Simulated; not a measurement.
Starting geometry of a relaxation of a model of partly ordered Si41 on bcc W (110), as a machine-learned potential (CHGNet) left it. It is a model cell: composition and starting density were chosen by hand. The silicon does not fill its space: an empty channel runs through it along b, so it is no model of dense silicon.

```
W36Si41
1.0
    9.55287     0.00000     0.00000
    0.00000     9.00653     0.00000
    0.00000     0.00000    17.47432
W Si
36 41
Direct
  0.00045   0.99513   0.01388
  0.15832   0.25411   0.01784
  0.99501   0.51443   0.01327
  0.17086   0.75303   0.01374
  0.32877   0.00274   0.01537
  0.48997   0.25650   0.01421
  0.33282   0.50289   0.01413
  0.49956   0.75930   0.01235
  0.66346   0.01385   0.01364
  0.84099   0.25508   0.01399
  0.66217   0.49661   0.01425
  0.81925   0.75446   0.01125
  0.16455   0.00464   0.14698
  0.99892   0.25534   0.14685
  0.16497   0.50496   0.14707
  0.99543   0.75392   0.14168
  0.49556   0.00297   0.14723
  0.33058   0.25409   0.14622
  0.49698   0.50608   0.14607
  0.33285   0.75290   0.14582
  0.83063   0.00383   0.14437
  0.66406   0.25417   0.14278
  0.82949   0.50486   0.14498
  0.66323   0.75455   0.14487
  0.99776   0.01298   0.27526
  0.17488   0.25915   0.27691
  0.99550   0.49869   0.28025
  0.15759   0.75233   0.27123
  0.32116   0.99599   0.28417
  0.49962   0.24983   0.27263
  0.33694   0.50786   0.28314
  0.50029   0.75621   0.27891
  0.66454   0.00026   0.27809
  0.82507   0.25546   0.27320
  0.66064   0.50717   0.27737
  0.83817   0.75379   0.27348
  0.53918   0.45064   0.52381
  0.55872   0.93573   0.52572
  0.49422   0.94572   0.39349
  0.16991   0.55740   0.90136
  0.99734   0.23924   0.38194
  0.61515   0.68891   0.56972
  0.81654   0.45005   0.39041
  0.02367   0.08456   0.49042
  0.48909   0.06739   0.90319
  0.13633   0.92937   0.39377
  0.93620   0.45125   0.57316
  0.83912   0.05099   0.90239
  0.30899   0.31198   0.90104
  0.99576   0.77159   0.90481
  0.16319   0.06543   0.90296
  0.63451   0.47700   0.80020
  0.36825   0.47895   0.69981
  0.16916   0.45910   0.39248
  0.49970   0.85078   0.79093
  0.32001   0.73185   0.38610
  0.34644   0.19300   0.38942
  0.55402   0.65324   0.70437
  0.50441   0.42258   0.39108
  0.12853   0.32909   0.51275
  0.66143   0.83993   0.89644
  0.66630   0.19318   0.38765
  0.33223   0.82366   0.89670
  0.34546   0.33561   0.58525
  0.00592   0.32806   0.90118
  0.82225   0.55368   0.89983
  0.73190   0.30668   0.57314
  0.76453   0.08914   0.50283
  0.44474   0.29934   0.78798
  0.41134   0.08153   0.60615
  0.00368   0.68775   0.39076
  0.67843   0.70616   0.38688
  0.51589   0.07988   0.72766
  0.83764   0.94376   0.38704
  0.66996   0.27160   0.90632
  0.83643   0.63585   0.49753
  0.49773   0.57284   0.90372
```

These are PBE, scalar-relativistic without spin-orbit coupling (plane waves to 420 eV, PAW) values and carry that method's errors. Sampling: a 2×2×1 Γ-centred mesh; Fermi-Dirac width 0.1 eV; no spin polarisation. The cell may change along c alone.

Neighbours within W-W 3.44 Å, W-Si 2.98 Å, Si-Si 2.74 Å count as bonded.

**Question.** What does the relaxation do?

**Answer.** The energy falls by 54 meV/atom in 51 steps, and the largest force component goes from 1.74 to 0.021 eV/Å. The run converged. The volume changes by -1.8 %, to 1476.0 Å³ (the energy change holds a step of up to some meV/atom where a fresh plane-wave basis is taken at the new cell). Stress components of up to 0.6 GPa stay. Mean coordination at one set of cut-offs (metal atoms count anions alone where O, N, F or Cl are present; crystal and film together): W 13.39 to 13.33, Si 5.02 to 5.02.

**Question.** Which 12 atoms move most, and how (Å, apart from the cell's own change and a common shift)?

**Answer.** 
```tsv
atom	dx	dy	dz
Si44	1.57	0.50	0.21
Si73	-1.51	-0.06	0.06
Si67	0.56	0.57	-0.77
Si47	0.21	0.42	0.58
Si60	0.15	0.65	0.26
Si53	-0.52	0.34	0.07
Si41	0.03	-0.55	0.20
Si65	-0.01	-0.54	-0.13
Si69	-0.37	0.14	-0.27
Si70	-0.36	0.23	-0.18
Si64	0.21	0.38	0.07
Si43	0.25	-0.36	0.06
```
